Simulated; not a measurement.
Base system: SiO2 (space group P6_222, No. 180).

```cif
data_O6Si3
_chemical_formula_sum 'Si3 O6'
_space_group_name_H-M_alt 'P 1'
_space_group_IT_number 1
_cell_length_a 5.05941
_cell_length_b 5.05941
_cell_length_c 5.54082
_cell_angle_alpha 90.000
_cell_angle_beta 90.000
_cell_angle_gamma 120.000
loop_
_space_group_symop_operation_xyz
  'x, y, z'
loop_
_atom_site_label
_atom_site_type_symbol
_atom_site_fract_x
_atom_site_fract_y
_atom_site_fract_z
_atom_site_occupancy
Si1 Si 0.00000 0.50000 0.66667 1
Si2 Si 0.50000 0.00000 0.00000 1
Si3 Si 0.50000 0.50000 0.33333 1
O1 O 0.79175 0.58350 0.50000 1
O2 O 0.20825 0.79175 0.83333 1
O3 O 0.41650 0.20825 0.16667 1
O4 O 0.20825 0.41650 0.50000 1
O5 O 0.79175 0.20825 0.83333 1
O6 O 0.58350 0.79175 0.16667 1
```

Calculations: r2SCAN, no spin-orbit coupling.

One change was made to it. Results:

The lattice parameter a shrinks by 6.0 pm (505.9 pm → 499.9 pm); the c/a ratio increases by 0.0064, from 1.095 to 1.102.

Which change produced these results?
(A) pressure 22.5 GPa
(B) pressure 4.5 GPa
(C) pressure 30 GPa
(D) pressure −1 GPa
(E) pressure 2.1 GPa

B, pressure 4.5 GPa. For comparison, the lattice parameter a in the other runs: pressure −1 GPa gives 507.3 pm; pressure 22.5 GPa gives 471.7 pm; pressure 30 GPa gives 454.5 pm; pressure 2.1 GPa gives 503.1 pm.

Load acts through the strain it causes; cell and atoms are relaxed under it within the P6_222 symmetry. This is β-quartz, the high-temperature phase; the symmetry bars the tetrahedral tilts that lead to α-quartz and make real quartz much softer under pressure. Stability against distortions was not tested. Competing high-pressure phases were not computed.
